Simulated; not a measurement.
The starting structures come from a database of crystals and need not be the phases stable at ambient conditions.

 Where the default PAW files enter, the runs use the earlier of the program's two default sets.

Consider the following.

```
CELL_PARAMETERS angstrom
      4.24370     0.00000     0.00000
     -2.12185     3.67515     0.00000
      0.00000     0.00000     6.98836
ATOMIC_POSITIONS crystal
  Cu 0.66667 0.33333 0.87268
  Cu 0.33333 0.66667 0.37268
  I  0.66667 0.33333 0.50232
  I  0.33333 0.66667 0.00232
```

Space group of this cell: P6_3mc, wurtzite. The cell is taken as given.

These are r2SCAN (plane waves, PAW) values and carry that method's errors.

The current runs along the normal of the first two printed vectors; no spin-orbit coupling. Scaled by the factor s: all lengths (ions clamped). The meshes follow the cell: 12×12×6 and 12×12 across at s = 0.98, 12×12×6 and 12×12 across at s = 1.00, 12×12×4 and 12×12 across at s = 1.02.

```csv
s,mean pressure (GPa),band gap (eV)
0.98,3.2,1.92
1.00,0.1,1.73
1.02,-2.2,?
```

Question: Take the slope of the band gap against ln s from the two given rows, extrapolate to s = 1.02, and say what the run there gives.

Answer: Slope = (1.92 − 1.73) / ln 0.98 = -9.40 eV. The line gives 1.73 + (-9.40) × ln 1.02 = 1.54 eV. The run gives 1.55 eV, which agrees with the line within the rounding of the printed gaps.
